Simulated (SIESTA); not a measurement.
Input and output of a self-consistent single point for NbC (P6_3/mmc, 4 atoms in the cell) (SIESTA).

Computed with LDA PW92, numerical atomic orbitals TZP, PseudoDojo LDA standard norm-conserving potentials (rewritten from UPF to PSML) in SIESTA.

```
CELL_PARAMETERS angstrom
      3.68897     0.00000     0.00000
     -1.84449     3.19475     0.00000
      0.00000     0.00000     4.43994
ATOMIC_POSITIONS crystal
  Nb 0.33333 0.66667 0.25000
  Nb 0.66667 0.33333 0.75000
  C  0.33333 0.66667 0.75000
  C  0.66667 0.33333 0.25000
```

Reference input (self-consistent single point, DFT, GGA PBEsol, numerical atomic orbitals TZP, PseudoDojo PBEsol standard norm-conserving potentials (rewritten from UPF to PSML)): XC.functional = GGA; XC.authors = PBEsol; potentials = PseudoDojo PBEsol standard; PAO.BasisSize = TZP; PAO.EnergyShift = 0.01 Ry; MeshCutoff = 400 Ry; kgrid.MonkhorstPack = 8 8 6; OccupationFunction = FD; ElectronicTemperature = 0.136 eV; MaxSCFIterations = 150; SCF.Mixer.Method = Pulay; SCF.Mixer.Weight = 0.1. This run's input differs from it in these lines:

```diff
@@ -1,2 +1,2 @@
-# files in the folder: Nb.psml C.psml (PseudoDojo PBEsol standard)
+# files in the folder: Nb.psml C.psml (PseudoDojo LDA standard)
 SystemName  NbC
@@ -24,4 +24,4 @@
 
-XC.functional                GGA
-XC.authors                   PBEsol
+XC.functional                LDA
+XC.authors                   PW92
 PAO.BasisSize                TZP
```

Output (repeated stretches shortened):

```
        iscf     Eharris(eV)        E_KS(eV)     FreeEng(eV)     dDmax    Ef(eV) dHmax(eV)
   scf:    1    -3650.792488    -3701.452767    -3701.538147  1.482904 -3.080017 10.884419
   scf:    2    -3720.915443    -3711.891021    -3711.979558  0.089883 -3.242401  7.958039
   scf:    3    -3722.871808    -3721.096101    -3721.203345  0.203265 -3.750738  1.093036
   scf:    4    -3720.379272    -3720.923714    -3721.026037  0.056286 -3.784753  1.808524
   scf:    5    -3721.352293    -3721.167657    -3721.272732  0.025338 -3.920675  0.858237
   [... 2 lines left out ...]
   scf:    8    -3721.238231    -3721.238525    -3721.346019  0.001842 -4.050816  0.023599
   scf:    9    -3721.238685    -3721.238614    -3721.346068  0.000708 -4.046335  0.005472
   scf:   10    -3721.238614    -3721.238615    -3721.346073  0.000162 -4.046376  0.002833
   scf:   11    -3721.238592    -3721.238603    -3721.346073  0.000094 -4.046876  0.000162
SCF Convergence by DM+H criterion
max |DM_out - DM_in|         :     0.0000935295
max |H_out - H_in|      (eV) :     0.0001624478
SCF cycle converged after 11 iterations

Using DM_out to compute the final energy and forces

siesta: E_KS(eV) =            -3721.2386

siesta: E_KS - E_eggbox =     -3721.2386

siesta: Atomic forces (eV/Ang):
     1    0.000067   -0.000035   -0.000000
     2   -0.000067    0.000035   -0.000000
     3    0.000048   -0.000025    0.000000
     4   -0.000048    0.000025    0.000000
   Tot    0.000000    0.000000    0.000000
   Max    0.000067
   Res    0.000038    sqrt( Sum f_i^2 / 3N )
   Max    0.000067    constrained

Stress tensor Voigt[x,y,z,yz,xz,xy] (kbar):       51.98       51.98      106.04        0.00       -0.00       -0.00
(Free)E + p*V (eV/cell)    -3723.6322
   [... lines left out ...]
siesta: FreeEng =     -3721.346073
   [... lines left out ...]
siesta:     0.032443   -0.000002   -0.000000
siesta:    -0.000002    0.032441    0.000000
siesta:    -0.000000    0.000000    0.066186

siesta: Cell volume =         52.326173 Ang**3

siesta: Pressure (static):
siesta:                Solid            Molecule  Units
siesta:          -0.00047584         -0.00047582  Ry/Bohr**3
siesta:          -0.04368998         -0.04368821  eV/Ang**3
siesta:         -69.99905826        -69.99623088  kBar
```

The run converged in 11 iterations. Against the reference run the pressure goes from -3.29 to -7.00 GPa.

The starting cell comes from a database of computed structures (which also holds hypothetical and non-ambient phases and stackings), without a prior relaxation at this level. It is a hexagonal polymorph with Nb and C in shared flat layers, not the rocksalt structure that NbC ordinarily has. Its lattice was rescaled by a random factor within 2.5 % of one. Spin polarisation is off. Values carry the incompleteness of an atom-centred basis. With a pressure of about -7 GPa the cell is away from its equilibrium volume at this level.

Cost on one core of a shared machine: roughly 40 s.
